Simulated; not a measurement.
System: A15 Cr3Si. Method: BLYP (PAW).

Numerical settings: plane-wave cutoff 520 eV, 12×12×12 k mesh, Fermi–Dirac smearing 0.05 eV, no spin polarisation, scalar-relativistic PAW data made under PBE.

Results at a series of volumes:

| V (Å³/atom) | E − E_lowest (meV/atom) | P (GPa) |
|---|---|---|
| 11.176 | 32.87 | 15.60 |
| 11.414 | 14.07 | 9.83 |
| 11.652 | 3.39 | 4.65 |
| 11.890 | 0.00 | 0.00 |
| 12.127 | 3.16 | -4.18 |
| 12.365 | 12.19 | -7.93 |
| 12.603 | 26.51 | -11.30 |

Problem. What bulk modulus B0 and pressure derivative B′ does a third-order Birch–Murnaghan fit give?

Solution. V0 = 11.890 Å³/atom, B0 = 220 GPa, B′ = 4.4 (fit to the energies at full precision).

Static lattice: no zero-point or thermal effects.

The result took around 2.9 core-minutes (rough).
